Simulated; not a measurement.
# Magnetic orders in NiPt

The reference is NiPt (space group P4/mmm, No. 123; ferromagnetic; a cell from a computed database, its experimental status unchecked).

Space group P4/mmm (No. 123); a = b = 2.6819 Å, c = 3.5710 Å, α = β = γ = 90.00°

```json
[
 {"atom": "Ni", "site": "1d", "symmetry": "4/mmm", "x": "0.5000", "y": "0.5000", "z": "0.5000"},
 {"atom": "Pt", "site": "1a", "symmetry": "4/mmm", "x": "0.0000", "y": "0.0000", "z": "0.0000"}
]
```

Each order is relaxed in cell and atoms; arrows give the starting signs on the magnetic atoms.

Calculations: plane-wave PAW DFT at the PBEsol level (unnamed code 420 eV), no SOC.

Notes on the quantities. space group: of the atoms, moments ignored.

```tsv
change	space group	volume per atom	magnetic state	largest site moment
base	P4/mmm (No. 123)	12.84 Å³	ferromagnetic	0.69 μB
↑↓ start, q = (0, 1/2, 0), 4 atoms	P4/mmm (No. 123)	12.75 Å³	non-magnetic	0.00 μB
↑↓ start, q = (0, 0, 1/2), 4 atoms	P4/mmm (No. 123)	12.75 Å³	non-magnetic	0.00 μB
↑↓ start, q = (0, 1/2, 1/2), 4 atoms	–	12.75 Å³	non-magnetic	0.00 μB
↑↓ start, q = (1/2, 1/2, 1/2), 4 atoms	P4/mmm (No. 123)	12.84 Å³	ferromagnetic	0.69 μB
↑↓ start, q = (1/2, 1/2, 0), 4 atoms	P4/mmm (No. 123)	12.84 Å³	ferromagnetic	0.69 μB
non-magnetic	P4/mmm (No. 123)	12.75 Å³	–	–
```

The magnetic state is the one reached from the starting moments; the real material's order can differ, and small cells can't hold many antiferromagnetic ones. Whether these cells are dynamically stable was not tested. No ↑↓ start kept its antiparallel order: three lost their moments and two turned ferromagnetic. Another magnetic solution may exist. Spin-polarised in the final run: base, ↑↓ start, q = (1/2, 1/2, 1/2), 4 atoms and ↑↓ start, q = (1/2, 1/2, 0), 4 atoms; the other runs are not. At this level the ferromagnetic state of NiPt is lower in energy than the non-magnetic one.
